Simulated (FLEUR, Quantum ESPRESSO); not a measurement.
DyCuPb (P6_3/mmc, 6 atoms in the cell) computed with different codes at matched settings

Self-consistent single point.

```xyz
6
Lattice="4.6075 0.0000 0.0000 -2.3038 3.9902 0.0000 0.0000 0.0000 7.4189" Properties=species:S:1:pos:R:3 pbc="T T T"
Dy     0.0000     0.0000     3.7095
Dy     0.0000     0.0000     0.0000
Cu     2.3038     1.3301     1.8547
Cu     0.0000     2.6602     5.5642
Pb     2.3038     1.3301     5.5642
Pb     0.0000     2.6602     1.8547
```
Moments meant for the start (each program seeds them in its own way; μB, in the order of the atoms Dy Dy Cu Cu Pb Pb): 5.0 5.0 0.0 0.0 0.0 0.0.

All programs got the same cell, k-point mesh and kind of occupations, and parallel starting moments on Dy, though FLEUR's were set to 4.0 μB instead of 5.0 (in Quantum ESPRESSO's words: occupations = smearing; smearing = fd; degauss = 0.0036749 Ry; nspin = 2; K_POINTS = automatic 4 4 3 0 0 0); potentials, basis and cutoffs are each program's usual ones.

```tsv
code	model	size of the net moment (μB/atom)	cutoff
Quantum ESPRESSO	PBEsol, SSSP 1.1.2 efficiency (PBE) pseudopotentials	1.61	55 Ry
FLEUR	PBEsol, all-electron FLAPW (FLEUR), scalar-relativistic valence	1.60	Kmax 4.3 1/bohr
```

The spread over the programs that give each value: size of the net moment within 0.01 μB/atom.

The starting cell comes from a database of computed structures (which also holds hypothetical and non-ambient phases and stackings), without a prior relaxation at this level. On Quantum ESPRESSO's run: Spin-orbit coupling is off. The magnetic order is the one reached from the typed start; others were not searched systematically. With U or open f shells several self-consistent states can exist. The f electrons are in the valence without U or exact exchange, which can misplace them near the Fermi level. Spin-orbit terms, which matter for f shells, are left out. Without a gap this mesh is coarse (it stands for a supercell whose shortest vector is 18 Å).

Task: Why do the programs differ, and what cannot be compared?

Result: Differences of this kind can come from the potentials, where these differ, and from what each basis and cutoff leave unconverged. The valence holds different numbers of electrons (Quantum ESPRESSO 106, FLEUR 90). The zero of total energies and Fermi levels follows the potentials and each program's conventions, so they are not compared here. FLEUR treats all electrons, but the usual bases taken here (sphere radii, linearisation, local orbitals, empty states) were not tested for convergence, so the values are no reference for the others. Site moments depend on each program's spheres or projections; the total moment of the cell does not.

The shared mesh is coarse (it stands for a supercell whose shortest vector is 18 Å), so the values are not converged in it.

Left out of this page: unnamed code (unsound by tests on forces, stress, charge or solver warnings); Elk (failed or unconverged).
